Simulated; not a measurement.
Take OsSi (space group P2_13, No. 198; a = 4.789 Å) as the base.

(Cell as relaxed with PBE.)

Levels (PAW): PBE (420 eV, scalar-relativistic without spin-orbit coupling); r2SCAN (500 eV, no spin-orbit coupling).

Each level relaxes its own structure.

```tsv
quantity	PBE	r2SCAN
volume per atom	13.73 Å³	13.46 Å³
lattice parameter a	4.789 Å	4.758 Å
```

PBE's volume per atom lies 0.27 Å³ above r2SCAN's (2.0 %); PBE's lattice parameter a lies 0.031 Å above r2SCAN's (0.7 %). Neither level is exact; r2SCAN is the comparison here, not a measurement.

No phonon test of stability was made.
